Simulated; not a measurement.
For TiSi₂ (Fddd, No. 70), PBEsol (PAW) gives:

| Property | Value |
|---|---|
| bulk modulus | 152 GPa |
| cohesive energy | 5.91 eV/atom |

### Question
What does r²SCAN (PAW) give for the same quantities?

### Answer

- bulk modulus: 147 GPa (drops by 3.3 %)
- cohesive energy: 5.19 eV/atom (falls by 0.72 eV/atom)

Changes are worked out from the printed values.

Unless a cell is named, each level is at its own relaxed cell (PBEsol 13.79, r²SCAN 13.97 Å³/atom).

The crystal itself was run without spin with PBEsol, r²SCAN; a magnetic state was not tried in these runs. The cohesive energies are taken against free atoms with spin; the Ti atom has a moment of 4 μB at both levels, whereas the real atom's ground state is a triplet (3d²4s², 2 μB).

Caveats: the bulk modulus is −V dP/dV from two relaxed cells at ±2 % in volume (PBEsol, r²SCAN). The program's density-functional and Hartree–Fock values are scalar-relativistic unless marked +SOC, with PAW data made under PBE.
